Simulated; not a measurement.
# Amorphous Si60O30

Preparation: random packing, a CHGNet melt and quench, and a DFT relaxation. O atoms were pushed apart under 1.9 Å during the dynamics, to hinder bonds among them. The hot cell started wider than the set density and was brought back towards it in steps. It is the lowest in DFT energy of 2 quenches. It is a model cell: composition and starting density were chosen by hand, and all elements were melted together. No dispersion term was used.

Level of theory: PBE, scalar-relativistic without spin-orbit coupling (plane waves to 420 eV, PAW). Geometry, pressure, stress and energy are those of the PBE run. Its sampling: a 2×2×2 Γ-centred mesh; Fermi-Dirac width 0.02 eV; no spin polarisation. The usual formal charges leave 180 electrons over, so the level spacing at the Fermi energy parts defect or band states and needn't be the band gap. So small a spacing is comparable with the bands' dispersion over the mesh, so it is a value of this cell and mesh.

```json
{
 "number_of_atoms_in_the_cell": "90",
 "Density (held, not predicted)": "2.20 g/cm³",
 "volume_per_atom": "18.14 Å^3",
 "Pressure on a 2×2×2 Γ-centred mesh": "0.34 GPa",
 "Largest force and stress component on that mesh (the relaxation ran on the zone centre alone)": "0.25 eV/Å and 2.3 GPa",
 "Energy relative to alpha cristobalite + silicon (lowest mix at this level among the phases computed, not always the ambient ones)": "0.406 eV/atom",
 "Level spacing at the Fermi energy on a 2×2×2 Γ-centred mesh (PBE)": "0.25 eV",
 "Level spacing at the Fermi energy at the zone centre (PBE)": "0.42 eV"
}
```

Bonds are counted up to Si-Si 2.60 Å, Si-O 1.92 Å, O-O 1.58 Å. Two cations that share two anions don't count as bonded, nor two that share one unless they lie closer than Si-Si 2.38 Å.

| Property | Result |
|---|---|
| Mean coordination of Si by anions | 1.00 (31 with 0, 7 with 1, 14 with 2, 7 with 3, 1 with 4); 168 close contacts or bonds to cations besides, each pair counted from both ends |
| Mean coordination of O | 2.00 (30 with 2) |
| Mean Si-Si bond | 2.383 Å (spread 0.060 Å, 84 counted) |
| Mean Si-O bond | 1.665 Å (spread 0.025 Å, 60 counted) |

Its density started from a set value of 2.20 g/cm³. The quench (nominally 590 K/ps over its main leg) was far faster than any real one, so the model tends to hold more defects than a real film. A cell of this size samples the disorder only roughly. The volume was held where the preparation left it, at a PBE pressure of 0.3 GPa. Stress components on the final sampling reach 2.3 GPa. On a 2×2×2 Γ-centred mesh force components of up to 0.25 eV/Å stay, since the relaxation ran on the zone centre alone.
